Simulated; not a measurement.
Fluorite HgF2

Level of theory: PBEsol (plane waves, PAW).

Run with plane-wave cutoff 500 eV, 12×12×1 k mesh (along the axes of the cell as run), gaussian smearing 0.02 eV, scalar-relativistic PAW data made under PBE.

Cell: relaxed at this level.

```
Quantity                             Result
--------------------------------  ---------
surface energy of the (111) face  0.30 J/m²
ionisation potential of the slab    7.83 eV
```

The slab of 18 atoms is relaxed and unreconstructed.

Spin–orbit coupling is not included; it can shift volumes and moduli of such heavy elements.

Static lattice: no zero-point or thermal effects.

It cost about 7 core-minutes (a rough figure) of CPU time.
